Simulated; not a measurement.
The parent structure is MoS2 in the 2H-MoS2 type structure (space group P6_3/mmc, No. 194; a = 3.109 Å, c = 11.709 Å; layered, stacked along the Cartesian z axis).

Perturbation: Te takes the place of S on all its sites; the structure is relaxed again.

Levels (PAW): PBEsol-D3(BJ) (420 eV, scalar-relativistic without spin-orbit coupling); r2SCAN (500 eV, no SOC).

The geometry is relaxed with PBEsol-D3(BJ).

| Property | Result |
|---|---|
| PBEsol-D3(BJ) lowest conduction level above the VBM at special points | K 0.54 eV; H 0.94 eV; M 1.20 eV; L 1.23 eV |
| PBEsol-D3(BJ) gap character | indirect, K–Γ (81 % along) → K–Γ (44 % along) |
| PBEsol-D3(BJ) width of the top valence band | 1.19 eV |

Q: Predict the lowest conduction level above the VBM at special points, gap character and width of the top valence band from r2SCAN.

A: The lowest conduction level above the VBM at special points goes from K 0.54 eV; H 0.94 eV; M 1.20 eV; L 1.23 eV to K 0.76 eV; H 1.12 eV; M 1.37 eV; L 1.40 eV; the gap character changes from indirect, K–Γ (81 % along) → K–Γ (44 % along) to indirect, k = (0, 0.091, 0) in the run's primitive reciprocal basis → K–Γ (44 % along); the width of the top valence band decreases by 0.03 eV (1.19 eV → 1.16 eV).

Single points use the geometry relaxed with PBEsol-D3(BJ). With Te present, leaving out spin-orbit coupling can change the band edges. No phonon test of stability was made.
